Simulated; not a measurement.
```yaml
crystal:
  lattice:
    - [2.52547, 0.00000, 0.00000]
    - [0.00000, 3.57155, 0.00000]
    - [0.00000, 0.00000, 7.62385]
  atoms:
    - { symbol: C, position: [0.00000, 0.00310, 0.00066] }
    - { symbol: C, position: [0.50000, 0.24851, 0.00215] }
    - { symbol: C, position: [0.50000, 0.49456, 0.16674] }
    - { symbol: C, position: [0.00000, 0.74365, 0.16499] }
    - { symbol: C, position: [0.00000, 0.99687, 0.33175] }
    - { symbol: C, position: [0.50000, 0.24677, 0.33175] }
    - { symbol: C, position: [0.50000, 0.49456, 0.49676] }
    - { symbol: C, position: [0.00000, 0.74365, 0.49852] }
    - { symbol: C, position: [0.00000, 0.00310, 0.66285] }
    - { symbol: C, position: [0.50000, 0.24851, 0.66136] }
    - { symbol: B, position: [0.50000, 0.50844, 0.83175] }
    - { symbol: N, position: [0.00000, 0.76829, 0.83175] }
```

Calculation: PBE (plane waves to 420 eV, PAW). Scalar-relativistic, without spin–orbit coupling; PBE gaps are too small against experiment. Its k-point mesh 9×7×3, Fermi–Dirac width 0.01 eV.

**Question.** This cell holds two materials in layers. Name them, and give its gap.

**Answer.** A (110) superlattice of 5 layers of C and 1 of BN (both in the zinc blende type), in-plane lattice that of C; the cell holds C10B1N1.
- strain of bulk BN held on this lattice, in plane and along the normal: -1.47 %, then +0.34 %
- PBE gap of the superlattice over the mesh and listed points off it: 3.67 eV
